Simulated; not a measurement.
Defect migration in beta Ga2O3 strained by -1.5 % along x and y, z held: O vacancy, charge state +2. The step: one O atom jumps into the vacancy from a nearby O site (strongly reconstructed ends); the atom moves 2.71 Å along (-0.15, -0.47, -0.31) of the unit cell; at the start one Ga stands off the lattice site; at the end one Ga stands off the lattice site; from a vacant O site with 3 nearest neighbours to a vacant O site with 4 nearest neighbours; the moving atom starts with neighbours Ga at 1.89, Ga at 1.98, Ga at 2.06, Ga at 2.21 Å and ends with Ga at 1.87, Ga at 1.92, Ga at 1.97 Å. DFT values are from the program (plane-wave PAW, 420 eV unless said) in a cell of 120 host sites, spin-restricted, static, with no finite-size correction. The charge state is imposed; whether it is stable for some Fermi level was not computed. Forms of the defect that were not tried may lie lower. The start lies 0.063 eV above the end (PBE, the Γ point alone). For the PBE band: the saddle point's order was not checked.

```csv
Level,Forward barrier (eV),Cost of the band or of the saddle's single point
"PBE, the Γ point alone, band relaxed",1.49,about 70 core-minutes (a rough figure)
"PBE, a 2×2×2 k-point mesh shifted by half a step, same geometries",1.50,very roughly 11 core-minutes
```

The program is a code for electronic structure.
